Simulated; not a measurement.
Consider a periodic stack without vacuum, rock-salt TiN (1 1 1) on corundum (0 0 1), one H atom added at each of the two interfaces (film strained to the substrate, started from cuts of the bulks and a machine-learned relaxation; slabs Al36O54 and N28Ti28H2, which can lie off the formulas): substrate slab Al36O54, film N28Ti28H2, surface cells [[-1, 1], [-2, -1]] and [[1, -3], [3, -2]], film strained by +4.8 and +4.8 %, outermost planes Al/Al and N/Ti as cut, which need not be the usual terminations and can put a slab off its formula. Its start:

```xyz
148
Lattice="8.3290 0.0000 0.0048 4.1645 7.2131 0.0038 0.7091 -1.9985 25.9771" Properties=species:S:1:pos:R:3 pbc="T T T"
Al     8.3303     4.8092     2.7669
Al     4.1649     2.4042     2.7626
Al     8.3301     0.0010     2.7643
Al     6.9438     2.4048     1.3098
Al     2.7774     0.0010     1.3100
Al    11.1084     4.8107     1.3116
Al     9.7186     2.4057     2.5041
Al     5.5540     0.0005     2.5014
Al     5.5540     4.8089     2.5047
Al     6.9376     2.4033     4.6484
Al     2.7732    -0.0004     4.6448
Al    11.1031     4.8083     4.6489
O      5.4544     3.2174     1.6023
O      1.2887     0.8141     1.6002
O      9.6184     5.6221     1.6062
O      8.3909     3.2894     1.6036
O      4.2260     0.8842     1.6020
O      4.2295     5.6921     1.5985
O      8.4190     1.6595     3.7563
O      8.4197     6.4685     3.7584
O      4.2546     4.0627     3.7532
O      2.6818     1.6535     3.7513
O     11.0116     6.4619     3.7569
O      6.8450     4.0576     3.7584
O      9.7195     3.9005     3.7562
O      5.5544     1.4962     3.7538
O      5.5536     6.3056     3.7548
O      2.8192     3.1141     1.5993
O      6.9834     0.7090     1.6030
O      6.9846     5.5189     1.6099
Al     6.9285     2.3999     7.3328
Al     2.7645    -0.0043     7.3284
Al    11.0929     4.8022     7.3312
Al     9.7114     2.4036     5.1373
Al     5.5463    -0.0017     5.1342
Al     5.5491     4.8056     5.1359
Al     8.3207     4.8054     6.8221
Al     4.1555     2.4011     6.8180
Al     8.3205    -0.0042     6.8145
Al     9.6942     2.3990     9.0145
Al     5.5415    -0.0144     9.0069
Al     5.5296     4.8027     9.0134
O      8.2090     3.1377     5.9502
O      4.0442     0.7344     5.9478
O      4.0459     5.5405     5.9456
O      6.9327     0.9309     5.9479
O      6.9341     5.7396     5.9495
O      2.7699     3.3343     5.9457
O      7.0337     4.0777     8.1328
O      2.8722     1.6720     8.1363
O     11.2048     6.4794     8.1272
O      9.5856     4.0587     8.1283
O      5.4173     1.6521     8.1345
O      5.4191     6.4645     8.1273
O      8.3257     1.4626     8.1279
O      8.3232     6.2747     8.1305
O      4.1568     3.8659     8.1311
O      5.6600     3.1375     5.9514
O      1.4967     0.7349     5.9457
O      9.8244     5.5425     5.9501
Al     9.6920     2.4169    11.6428
Al     5.4913    -0.0563    11.6267
Al     5.5279     4.8009    11.6400
Al     8.2981     4.8030     9.5080
Al     4.1403     2.3867     9.4983
Al     8.3146    -0.0115     9.4922
Al     6.9180     2.4007    11.3447
Al     2.7442    -0.0267    11.3878
Al    11.0617     4.7896    11.3707
Al     8.2550     4.7483    13.0764
Al     4.1491     2.3888    12.8430
Al     8.2693     0.0129    12.7936
O      2.6535     3.1454    10.3410
O      6.8228     0.7349    10.3223
O      6.8045     5.5509    10.3310
O      1.3710     0.9011    10.3366
O      9.6968     5.7107    10.3142
O      5.5297     3.3022    10.3305
O      5.6081     1.5635    12.4623
O      1.4273    -0.8125    12.5112
O      9.7475     4.0028    12.5356
O      8.2657     1.6932    12.4744
O      4.0817    -0.7851    12.5405
O      4.0922     4.0749    12.5003
O      6.8417     3.9085    12.5113
O      2.6973     1.5175    12.5112
O      6.8656    -0.9059    12.4433
O      8.4017     3.1331    10.3125
O      4.2256     0.7207    10.3438
O      4.2368     5.5363    10.3252
N      8.4451     1.1685    15.8600
N      5.2416     2.2785    15.6851
N     10.7027     3.1910    15.8697
N      7.7809     4.2881    15.5273
N      4.7659     5.2588    15.8394
N      5.9221    -1.0022    15.9637
N      2.9720     0.1095    15.8665
N      6.5379     5.5407    17.9768
N      7.7591    -0.6861    18.0592
N      4.6561     0.4323    18.0397
N     10.0635     1.4330    18.0553
N      7.0955     2.5677    17.9372
N      4.1077     3.4926    18.0216
N      9.4337     4.5115    18.0185
N      8.8570     2.8039    20.2797
N      5.9032     3.8315    20.2891
N     11.2461     4.8693    20.2887
N      4.1174    -1.3046    20.2891
N      9.4607    -0.2898    20.2932
N      6.4914     0.7541    20.2376
N      3.5110     1.7825    20.2927
N      2.9143     0.0597    22.6207
N      8.2715     1.0759    22.5954
N      5.2812     2.1166    22.5987
N     10.6440     3.1557    22.6390
N      7.6810     4.1886    22.6055
N      4.6928     5.2088    22.6376
N      5.8966    -0.9668    22.6210
Ti     1.2137    -0.2516    16.5859
Ti     6.5365     0.8307    15.8882
Ti     3.5574     1.8294    16.5689
Ti     8.9145     2.9368    16.4912
Ti     6.0163     3.9122    16.4092
Ti    11.3576     4.8828    16.6028
Ti     8.2780     5.9430    16.5597
Ti     7.6867     4.1950    19.0284
Ti     4.7485     5.1770    19.0199
Ti     5.9145    -0.9322    18.9397
Ti     2.9140     0.0625    19.0317
Ti     8.2394     1.1047    18.9404
Ti     5.3394     2.1243    18.9586
Ti    10.6392     3.1484    19.0189
Ti    10.0428     1.4324    21.3353
Ti     7.0798     2.4537    21.3229
Ti     4.1054     3.4904    21.3351
Ti     9.4651     4.5287    21.3373
Ti     6.4891     5.5511    21.3516
Ti     7.6680    -0.6226    21.3187
Ti     4.7127     0.4100    21.3250
Ti     4.1208    -1.3030    23.5366
Ti     9.4520    -0.2979    23.5356
Ti     6.5049     0.8144    23.5789
Ti     3.4922     1.7796    23.5353
Ti     8.7752     2.7858    23.5667
Ti     5.9411     3.7672    23.5705
Ti    11.2398     4.8701    23.5373
H      6.6696     0.6325    14.2967
H      7.0890     2.4785    24.5880
```

The start was prepared with a machine-learned potential, and the result is one local minimum, with the in-plane cell held and forces under 0.04 eV/Å; the film can end far from its bulk form.

Method: PBE (plane waves to 420 eV, PAW). Scalar-relativistic, without spin–orbit coupling; the runs are not spin-polarised; PBE gaps are too small against experiment. Its k-point mesh 4×4×1, Fermi–Dirac width 0.05 eV.

**Question.** Predict the relaxed interface.

**Answer.** 
```
Quantity                                                                                    Value
--------------------------------------------------------------------------------  ---------------
                                                                            
period                                                                                    24.02 Å
heights between the nearest atoms of the two slabs at the two interfaces          1.17 and 1.30 Å
Al–Ti contacts across the interfaces within 1.22 times the sum of covalent radii  11, mean 3.03 Å
O–Ti contacts across the interfaces within 1.22 times the sum of covalent radii    7, mean 2.36 Å
Al–N contacts across the interfaces within 1.22 times the sum of covalent radii    2, mean 2.10 Å
Al–H contacts across the interfaces within 1.22 times the sum of covalent radii    1, mean 1.66 Å
```
